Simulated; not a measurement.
# PBE against r2SCAN: InP, P → As

Consider InP in the wurtzite structure (space group P6_3mc, No. 186; a = 4.207 Å, c = 6.903 Å; a model cell, its experimental status unchecked).

(Cell as relaxed with PBE.)

Levels (PAW, earlier PAW set): PBE (420 eV, no SOC); r2SCAN (500 eV, scalar-relativistic without spin-orbit coupling).

Each level relaxes its own structure.

```tsv
base	PBE	r2SCAN
volume per atom	26.45 Å³	25.77 Å³
lattice parameter a	4.207 Å	4.169 Å
band gap	0.50 eV	1.09 eV
```

It is then changed as follows: As takes the place of P on all its sites, then cell and atoms are relaxed.

```tsv
quantity	PBE	r2SCAN
volume per atom	29.60 Å³	?
band gap	zero	?
```

Problem. Predict the r2SCAN column.

Solution. 
- volume per atom, r2SCAN: 28.49 Å³
- band gap, r2SCAN: 0.13 eV

PBE's volume per atom lies 1.11 Å³ above r2SCAN's (3.9 %); they disagree on the band gap. Neither level is exact; r2SCAN is the comparison here, not a measurement.

Stability against distortions was not tested. For InAs in this form, whether it has been made was not checked. All final runs are without spin polarisation. This is not the structure that InAs has at room temperature and ambient pressure. This is not the structure that InP has at room temperature and ambient pressure. A zero or small gap of InAs can be the functional's error rather than a property of the material.
